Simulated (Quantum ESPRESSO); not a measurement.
# A short convergence ladder for SnO2 (P4_2/mnm, 6 atoms in the cell)

```
CELL_PARAMETERS angstrom
      4.72578     0.00000     0.00000
      0.00000     4.72578     0.00000
      0.00000     0.00000     3.18043
ATOMIC_POSITIONS crystal
  Sn 0.00000 0.00000 0.00000
  Sn 0.50000 0.50000 0.50000
  O  0.30700 0.30700 0.00000
  O  0.80700 0.19300 0.50000
  O  0.19300 0.80700 0.50000
  O  0.69300 0.69300 0.00000
```

Base method: PBE, GBRV 1.5 ultrasoft (PBE) pseudopotentials (plane waves; Quantum ESPRESSO).

Base settings: ecutwfc = 40 Ry; ecutrho = 200 Ry; occupations = smearing; smearing = fd; degauss = 0.000734986 Ry; potentials = {Sn: sn_pbe_v1.4.uspp.F.UPF, O: o_pbe_v1.2.uspp.F.UPF}; K_POINTS = automatic 3 3 4 0 0 0; conv_thr = 1e-10 Ry.

Core times come from one kind of shared machine, to one figure; runs under 30 s give none.

**Zone-centre phonons against the cutoff**

In this ladder: occupations = fixed; smearing = default; degauss = default; nbnd = 32; ph.x.tr2_ph = 1e-14; ph.x.fildyn = dyn.G; ph.x.epsil = true; dynmat.x.fildyn = dyn.G; dynmat.x.asr = simple. Moved along: ecutrho.

The mesh stays at the base's, so the ladder's end is converged at best in this setting alone.

Frequencies are those of the unrelaxed cell, without the LO-TO term of polar crystals. Negative values stand for imaginary frequencies. The lowest optical frequency is not converged: it still changes sign between 34 and 40 Ry, so the ladder shows neither a real instability nor a settled value for this mode.

Only quantities that move along the ladder and can be compared are tabulated; the gap is left out on so coarse a mesh.

| ecutwfc | highest zone-centre frequency (cm⁻¹) | lowest optical frequency (cm⁻¹) | largest Born charge (mean of the diagonal) (e) | mean ε∞ | core time / last (rough) |
|---|---|---|---|---|---|
| 20 Ry | 732.2 | 89.0 | 2.528 | 5.127 | 0.3 |
| 24 Ry | 784.4 | -86.1 | 2.529 | 4.854 | 0.5 |
| 34 Ry | 779.1 | -4.5 | 4.080 | 4.682 | 0.8 |
| 40 Ry | 780.5 | 17.6 | 4.227 | 4.677 | 1 |

Coarsest ecutwfc that holds the largest Born charge (mean of the diagonal) within 0.05 e: not settled: the last two steps still differ by 0.15 e, over half the tolerance, so the ladder does not show it.

Coarsest ecutwfc that holds the highest zone-centre frequency within 5 cm⁻¹ of the last step, with all finer ones: 24 Ry; the step before is off by 48 cm⁻¹.

Coarsest ecutwfc that holds the mean ε∞ within 0.2 of the last step, with all finer ones: 24 Ry; the step before is off by 0.45.

On the base run: the starting cell has typed, rounded lattice constants, without a prior relaxation at this level. Its lattice was rescaled by up to half a per cent. In the base run, with a pressure of about 13 GPa the cell is away from its equilibrium volume at this level.
